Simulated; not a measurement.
For PbS (model structure, started from the PtS type, P4₂/mmc, No. 131, 4 atoms in the cell), PBEsol (plane waves, PAW) gives:

* **lattice parameter a**: 3.949 Å
* **c axis length**: 7.902 Å
* **enthalpy of formation**: -0.111 eV/atom

Problem. What does PBE-D3(BJ) (plane waves, PAW) give for the same quantities?

Solution. 
- lattice constant a: 3.982 Å (grows by 0.8 %)
- lattice parameter c: 7.959 Å (increases by 0.7 %)
- formation enthalpy: -0.137 eV/atom (moves by -0.026 eV/atom)

Changes are worked out from the printed values.

Unless a cell is named, each level is at its own relaxed cell (PBEsol 30.80, PBE-D3(BJ) 31.55 Å³/atom).

Levels without +SOC leave out spin–orbit coupling, which shifts energies and cells of such heavy elements.

Caveats: a distance lies near a switch of the dispersion term, which can move the cell (PBE-D3(BJ)). The program's density-functional and Hartree–Fock values are scalar-relativistic unless marked +SOC, with PAW data made under PBE.

A model structure was made by putting elements into a prototype or built by hand; it is no filed structure, need not be a known phase, and can be a saddle point held by its symmetry.
